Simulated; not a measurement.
**MoSe2 (1×1) on TiS2 (1×1), started at parallel, shifted by (1/3,2/3) (TiS2 octahedral (1T); MoSe2 trigonal-prismatic (1H); facing atoms over hollows or bridges; layers strained to one cell)**

Level of theory: PBE+D3(BJ) (plane waves to 420 eV, PAW). Scalar-relativistic, without spin–orbit coupling; the runs are not spin-polarised. Its k-point mesh 15×15×1, Fermi–Dirac width 0.05 eV. A dipole correction is on. PBE makes the free TiS2 sheet a semimetal, and it is treated here as the metal of the contact. In the stack itself, a valence state at Γ that is mostly on MoSe2 lies just above the Fermi level, so the hole barrier from the rigid shift, which leaves out mixing between the layers, does not hold there.

```
Property                                                                                                                     Value
----------------------------------------------------------------------------------------------------------------  ----------------
gap between facing atomic planes                                                                                            2.95 Å
step of the vacuum level across the stack (top less bottom)                                                               -0.46 eV
in-plane strain of MoSe2 against the same sheet relaxed alone                                                               +2.7 %
interaction energy of the frozen layers                                                                               -29.4 meV/Å²
interaction energy without the D3 term at this geometry                                                                +5.6 meV/Å²
work functions of the lower and upper faces                                                                       5.73 and 5.26 eV
electron and hole barriers of MoSe2, by shifting the isolated sheet's edges rigidly with the potential inside it  1.14 and 0.15 eV
work function of the free TiS2 face                                                                                        5.78 eV
electron barrier by the Schottky–Mott rule, from the layers frozen as in the stack                                         1.65 eV
```

```yaml
crystal:
  lattice:
    - [3.37198, 0.00000, 0.00000]
    - [-1.68599, 2.92022, 0.00000]
    - [0.00000, 0.00000, 27.30000]
  atoms:
    - { symbol: S, position: [0.66667, 0.33333, 0.33302] }
    - { symbol: Ti, position: [0.00000, 0.00000, 0.38526] }
    - { symbol: S, position: [0.33333, 0.66667, 0.43776] }
    - { symbol: Se, position: [0.00000, 0.00000, 0.54580] }
    - { symbol: Mo, position: [0.66667, 0.33333, 0.60579] }
    - { symbol: Se, position: [0.00000, 0.00000, 0.66601] }
```
